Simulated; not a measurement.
We look at the surface energy of the Ca(111) slab, the mean of its two faces. Reaction: 16 Ca (fcc) → cell A.

Cell A: a slab of Ca (fcc, Fm-3m) cut along (111), 16 atoms, hexagonal cell of 3.91 Å (13.2 Å²), symmetry P-3m1, 47.7 Å thick under 16 Å of vacuum, in-plane vectors held at the crystal's; planes from bottom to top: Ca × 16; all atoms within 0.5 Å of the crystal's sites, so no reconstruction; spin state with PBE: run without spin, k-point mesh 13×13×1.
```
Ca
1.0
    3.90778     0.00000     0.00000
    1.95389     3.38424     0.00000
    0.00000     0.00000    63.86038
Ca
16
Direct
  0.00000   0.00000   0.12619
  0.33333   0.33333   0.17496
  0.66667   0.66667   0.22499
  0.00000   0.00000   0.27495
  0.33333   0.33333   0.32497
  0.66667   0.66667   0.37499
  0.00000   0.00000   0.42500
  0.33333   0.33333   0.47500
  0.66667   0.66667   0.52500
  0.00000   0.00000   0.57500
  0.33333   0.33333   0.62501
  0.66667   0.66667   0.67503
  0.00000   0.00000   0.72505
  0.33333   0.33333   0.77501
  0.66667   0.66667   0.82504
  0.00000   0.00000   0.87381
```

Reference: Ca (fcc, Fm-3m), 1 atom in the cell, a perfect crystal on lattice vectors that match the other cells', k-point mesh 13×13×14 on the run's own vectors.

Plane-wave PAW calculations with the program, its default PAW set, cutoff 420 eV, 500 eV for r2SCAN. The structures are at rest with PBE, within the held lattices; other levels are single points on them. Neutral cells; Fermi-Dirac smearing of at most 0.10 eV in the solids, energies taken to zero width. The lattices are those relaxed with PBE, so at other levels the solids can be strained, which adds to the spread. A dispersion term (D3(BJ), or D4 for r2SCAN) was computed beside these levels and is taken off wherever the name lacks it. Nuclei at rest; no vibrational terms. Cells are local rest points, mostly with their start's symmetry. No correction for cell size.

Q: What value does r2SCAN give?

A: 0.51 J/m², for 16 Ca (fcc) → cell A.

Q: What do the other levels give, and how wide is the spread?

A: 
```csv
Functional,value (J/m²),less r2SCAN
PBE+D3(BJ),0.57,0.06
```

The levels span 0.06 J/m², from r2SCAN (0.51) to PBE+D3(BJ) (0.57).
